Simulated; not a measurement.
Start from Au in the fcc (Cu type) structure (space group Fm-3m, No. 225; a = 4.1579 Å; relaxed with 0.1 eV smearing). Axes: x, y, z lie along the cube axes.

The values are results of PBE, no spin-orbit coupling, not measurements.

Before the change:

The shortest interatomic distance is 2.940 Å.

Perturbation: uniaxial strain ε_zz = +2.00 %, all other strain components held at zero, atoms relaxed at fixed cell.

What happens to the shortest interatomic distance, stress and energy relative to the base?

The shortest interatomic distance is still 2.940 Å; the stress (xx, yy, zz, yz, xz, xy; compression positive) comes out as (-2.5, -2.5, -2.8, 0.0, 0.0, 0.0) GPa; the energy rises by 3.2 meV/atom.

Stability against distortions was not tested.
